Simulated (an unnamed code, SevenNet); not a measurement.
## L1₀ (CuAu-type) CoPt: properties by level of theory

Reference values: lattice constant a 2.694 Å (measured, temperature not stated, no zero-point or thermal correction, P4/mmm two-atom cell, a_fct/√2; as tabulated in Karoui et al. (2013), arXiv:1204.5845); lattice parameter c 3.707 Å (measured, temperature not stated, no zero-point or thermal correction; as tabulated in Karoui et al. (2013), arXiv:1204.5845).

```csv
level (code),equilibrium lattice constant a (Å),c axis length (Å)
SevenNet-0,2.702,?
LDA (unnamed code),?,3.618
PBE-D4 (unnamed code),?,?
rVV10 (unnamed code),?,?
```

Question: Complete the blanks.

Answer: 
- SevenNet-0, c axis length (Å): 3.720
- LDA (unnamed code), equilibrium lattice constant a (Å): 2.638
- PBE-D4 (unnamed code), equilibrium lattice constant a (Å): 2.675
- PBE-D4 (unnamed code), c axis length (Å): 3.681
- rVV10 (unnamed code), equilibrium lattice constant a (Å): 2.721
- rVV10 (unnamed code), c axis length (Å): 3.744

Differences from the reference values (errors of the level alone only where the reference is corrected to a static lattice):

```tsv
level	lattice constant a (%)	lattice parameter c (%)
SevenNet-0	+0.30	+0.35
LDA	-2.08	-2.40
PBE-D4	-0.71	-0.70
rVV10	+1.00	+1.00
```

Nearest: lattice constant a, not ranked (reference at room or unstated temperature); lattice parameter c, not ranked (reference at room or unstated temperature). Values with a doubt, or to which a potential was fitted, aren't ranked.

Machine-learned potentials (SevenNet-0) are trained on DFT data: a solid inside that data is no test of them.

Caveats: the unnamed code's density-functional and Hartree–Fock values are scalar-relativistic unless marked +SOC, with PAW data made under PBE.

Spin-polarised runs: LDA (parallel moments), PBE-D4 (parallel moments), rVV10 (parallel moments).

Differences are worked out from the printed values.

The computed numbers hold no vibrational or temperature effects.
